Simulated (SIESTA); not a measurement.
# A self-consistent single point of the (001) slab of CsPbF3 (cut from a parent of space group no. 221; 10 atoms in the cell) with SIESTA

Level of theory: SIESTA 5.4.2 with GGA PBE, numerical atomic orbitals DZP, PseudoDojo PBE standard norm-conserving potentials (rewritten from UPF to PSML).

The input file:

```
# files in the folder: Cs.psml Pb.psml F.psml (PseudoDojo PBE standard)
SystemName  CsPbF3
SystemLabel cspbf3

NumberOfAtoms                10
NumberOfSpecies              3
%block ChemicalSpeciesLabel
  1 55 Cs
  2 82 Pb
  3 9 F
%endblock ChemicalSpeciesLabel
LatticeConstant              1.0 Ang
%block LatticeVectors
     4.774800000    0.000000000    0.000000000
     0.000000000    4.774800000    0.000000000
     0.000000000    0.000000000   23.162200000
%endblock LatticeVectors
AtomicCoordinatesFormat      Fractional
%block AtomicCoordinatesAndAtomicSpecies
     0.500000000    0.500000000    0.345390000  1
     0.500000000    0.500000000    0.551537000  1
     0.000000000    0.000000000    0.448463000  2
     0.000000000    0.000000000    0.654610000  2
     0.500000000    0.000000000    0.448463000  3
     0.000000000    0.500000000    0.448463000  3
     0.000000000    0.000000000    0.345390000  3
     0.500000000    0.000000000    0.654610000  3
     0.000000000    0.500000000    0.654610000  3
     0.000000000    0.000000000    0.551537000  3
%endblock AtomicCoordinatesAndAtomicSpecies

XC.functional                GGA
XC.authors                   PBE
PAO.BasisSize                DZP
PAO.EnergyShift              0.01 Ry
MeshCutoff                   300 Ry
%block kgrid.MonkhorstPack
    5   0   0  0.0
    0   5   0  0.0
    0   0   1  0.0
%endblock kgrid.MonkhorstPack
OccupationFunction           FD
ElectronicTemperature        1160.45 K

MaxSCFIterations             150
SCF.Mixer.Method             Broyden
SCF.Mixer.Weight             0.25
SCF.Mixer.History            6
SCF.DM.Tolerance             1.0E-05
Diag.ParallelOverK           true
WriteForces                  true
Charge.Mulliken              end
```

The program printed (abridged):

```
reinit: Reading from file input.fdf

reinit: System Name: CsPbF3
reinit: System Label: cspbf3

coor:   Atomic-coordinates input format  =     Fractional

siesta: Atomic coordinates (Bohr) and species
siesta:      4.51153   4.51153  15.11779  1        1
siesta:      4.51153   4.51153  24.14089  1        2
siesta:      0.00000   0.00000  19.62932  2        3
siesta:      0.00000   0.00000  28.65242  2        4
siesta:      4.51153   0.00000  19.62932  3        5
siesta:      0.00000   4.51153  19.62932  3        6
siesta:      0.00000   0.00000  15.11779  3        7
siesta:      4.51153   0.00000  28.65242  3        8
siesta:      0.00000   4.51153  28.65242  3        9
siesta:      0.00000   0.00000  24.14089  3       10

siesta: System type = slab

initatomlists: Number of atoms, orbitals, and projectors:     10   132   166

siesta: ******************** Simulation parameters ****************************
redata: Spin configuration                          = none
redata: Time-Reversal Symmetry                      = T
redata: Number of Atomic Species                    =        3
redata: Mesh Cutoff                                 =   300.0000 Ry
redata: Net charge of the system                    =     0.0000 |e|
redata: Min. number of SCF Iter                     =        0
redata: Max. number of SCF Iter                     =      150
redata: SCF convergence failure will abort job
redata: SCF mix quantity                            = Hamiltonian
redata: Mix DM or H after convergence               =   F
redata: Recompute H after scf cycle                 =   F
redata: Mix DM in first SCF step                    =   T
redata: No kicks to SCF
redata: DM Mixing Weight for Kicks                  =     0.5000
redata: Require Harris convergence for SCF          =   F
redata: Harris energy tolerance for SCF             =     0.000100 eV
redata: Require DM convergence for SCF              =   T
   [... lines left out ...]
diag: Parallel distribution                         =     1 x     1
diag: Used triangular part                          = Lower
diag: Absolute tolerance                            =  0.100E-15
diag: Orthogonalization factor                      =  0.100E-05
diag: Memory factor                                 =  1.0000

superc: Internal auxiliary supercell:     5 x     5 x     1  =      25
superc: Number of atoms, orbitals, and projectors:    250   3300   4150

                        Single-point calculation

superc: Internal auxiliary supercell:     5 x     5 x     1  =      25
superc: Number of atoms, orbitals, and projectors:    250   3300   4150

outcell: Unit cell vectors (Ang):
        4.774800    0.000000    0.000000
        0.000000    4.774800    0.000000
        0.000000    0.000000   23.162200

outcell: Cell vector modules (Ang)   :    4.774800    4.774800   23.162200
outcell: Cell angles (23,13,12) (deg):     90.0000     90.0000     90.0000
outcell: Cell volume (Ang**3)        :    528.0684
new_DM -- step:     1
Initializing Density Matrix...

Attempting to read DM from file... Failed...
DM filled with atomic data:

InitMesh: MESH = 50 x 50 x 250 = 625000
InitMesh: Mesh cutoff (required, used) =   300.000   303.062 Ry

stepf: Fermi-Dirac step function
        iscf     Eharris(eV)        E_KS(eV)     FreeEng(eV)     dDmax    Ef(eV) dHmax(eV)
   scf:    1    -9110.251085    -9099.600885    -9099.600885  0.638740 -3.915259  9.417034
   scf:    2    -9106.592704    -9103.770038    -9103.770039  0.170448 -3.459409  3.006867
   scf:    3    -9104.546611    -9104.367214    -9104.367214  0.072192 -3.252703  0.758383
   scf:    4    -9104.454851    -9104.432798    -9104.432799  0.052964 -3.350179  0.734438
   scf:    5    -9104.446627    -9104.442578    -9104.442579  0.010579 -3.308363  0.174415
   scf:    6    -9104.442314    -9104.442827    -9104.442828  0.007653 -3.274584  0.131142
   [... 3 lines left out ...]
   scf:   10    -9104.443400    -9104.443400    -9104.443401  0.000052 -3.268422  0.000857
   scf:   11    -9104.443400    -9104.443400    -9104.443401  0.000033 -3.268406  0.000562
   scf:   12    -9104.443400    -9104.443400    -9104.443401  0.000020 -3.268383  0.000352
   scf:   13    -9104.443400    -9104.443400    -9104.443401  0.000013 -3.268382  0.000230
   scf:   14    -9104.443400    -9104.443400    -9104.443401  0.000009 -3.268361  0.000152
SCF Convergence by DM+H criterion
max |DM_out - DM_in|         :     0.0000093081
max |H_out - H_in|      (eV) :     0.0001523989
SCF cycle converged after 14 iterations

Using DM_out to compute the final energy and forces

siesta: E_KS(eV) =            -9104.4434

siesta: E_KS - E_eggbox =     -9104.4434

siesta: Atomic forces (eV/Ang):
     1    0.000000    0.000000    0.297603
     2   -0.000000    0.000000    0.152978
     3    0.000000   -0.000000   -0.595346
     4    0.000000    0.000000    0.165633
     5   -0.000000   -0.000000   -0.058666
     6   -0.000000    0.000000   -0.058666
     7   -0.000000    0.000000   -0.035828
     8    0.000000    0.000000   -0.355269
     9   -0.000000    0.000000   -0.355269
    10   -0.000000   -0.000000    0.843287
   Tot   -0.000000    0.000000    0.000457
   Max    0.843287
   Res    0.221026    sqrt( Sum f_i^2 / 3N )
   Max    0.843287    constrained

Stress tensor Voigt[x,y,z,yz,xz,xy] (kbar):        0.34        0.34        2.73        0.00        0.00       -0.00
(Free)E + p*V (eV/cell)    -9104.8180
Target enthalpy (eV/cell)    -9104.4434

siesta: Program's energy decomposition (eV):
siesta: Ebs     =     -1288.529065
siesta: Eions   =     12918.562021
siesta: Ena     =      2097.305151
siesta: Ekin    =      4825.330484
siesta: Enl     =      -810.169999
siesta: Eso     =         0.000000
siesta: Edftu   =         0.000000
siesta: DEna    =        43.566996
siesta: DUscf   =         3.565352
siesta: DUext   =         0.000000
siesta: Ex      =     -2195.550088
siesta: Ec      =      -149.929274
siesta: Exc     =     -2345.479362
siesta: Eharris =     -9104.443400
siesta: Etot    =     -9104.443400
siesta: FreeEng =     -9104.443401

siesta: Atomic forces (eV/Ang):
siesta:      1    0.000000    0.000000    0.297603
siesta:      2   -0.000000    0.000000    0.152978
siesta:      3    0.000000   -0.000000   -0.595346
siesta:      4    0.000000    0.000000    0.165633
siesta:      5   -0.000000   -0.000000   -0.058666
siesta:      6   -0.000000    0.000000   -0.058666
siesta:      7   -0.000000    0.000000   -0.035828
siesta:      8    0.000000    0.000000   -0.355269
   [... lines left out ...]
siesta: Cell volume =        528.068397 Ang**3
siesta:          -1.13659957         -0.27803914  kBar
   [... lines left out ...]
               6dxz    6dx2-y2
   3 13.742   1.747   0.120   0.363   0.453   0.363   0.007  -0.044   0.007
              2.004   2.003   1.992   2.003   1.992   0.157   0.158   0.133

              0.158   0.125
   4 13.488   1.751   0.119   0.325   0.339   0.325   0.041  -0.009   0.041
              2.003   2.002   1.996   2.002   1.992   0.149   0.109   0.071

              0.109   0.123

Species: F
Atom  Qatom  Qorb
               2s      2s      2py     2pz     2px     2py     2pz     2px
               3Pdxy   3Pdyz   3Pdz2   3Pdxz   3Pdx2-y2
   5  7.338   1.843   0.029   2.006   2.007   1.876  -0.152  -0.152  -0.127
              0.001   0.001   0.001   0.001   0.004
   6  7.338   1.843   0.029   1.876   2.007   2.006  -0.127  -0.152  -0.152
   [... 9 lines left out ...]

mulliken: Qtot =       88.000

Mulliken Atomic Populations:
Atom #   charge [q] valence [e]  Species
     1     0.681144    8.318856  Cs
     2     0.629504    8.370496  Cs
     3     0.258344   13.741656  Pb
     4     0.511565   13.488435  Pb
     5    -0.337601    7.337601  F
     6    -0.337601    7.337601  F
     7    -0.418132    7.418132  F
     8    -0.323705    7.323705  F
     9    -0.323705    7.323705  F
    10    -0.339813    7.339813  F
 Total     0.000000

siesta: Electric dipole (a.u.)  =   -0.000000   -0.000000   -1.045889
siesta: Electric dipole (Debye) =   -0.000000   -0.000000   -2.658385
```

The run converged in 14 iterations.

The starting cell comes from a database of published, mostly measured structures (it also holds non-ambient and calculated ones), without a prior relaxation at this level. The slab is cut from that crystal, and its faces are unrelaxed. Spin polarisation is off, though cut faces can carry moments; a gap of a slab can lie between surface states. Values carry the incompleteness of an atom-centred basis.

Cost on one core of a shared machine: roughly 40 s.
